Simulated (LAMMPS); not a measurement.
Melts of CdTe (zinc blende) with 75 % of Cd sites Hg cooled to 300 K at several rates.

Computed with classical MD, pair style sw, file CdTeZnSeHgS0.sw, run in LAMMPS.

| cooling rate (K/s) | energy above the crystal | state | density | coordination number of Hg by Te | rough cost |
|---|---|---|---|---|---|
| 1e+12 | 0.141 eV/atom | glass | 7.57 g/cm³ (one sample) | 4.01 (counted to 3.74 Å) | 29 core-minutes |
| 1e+13 | 0.166 eV/atom | glass | 7.63 g/cm³ (one sample) | 4.07 (counted to 3.74 Å) | 8 core-minutes |
| 1e+14 | 0.184 eV/atom | glass | 7.65 g/cm³ (one sample) | 3.93 (counted to 3.74 Å) | 5 core-minutes |

Costs are rough and include melting and analysis.

Caution: the real material is a solid solution of CdTe and HgTe, which melts over a range of temperatures, not congruently, and loses mercury when open.
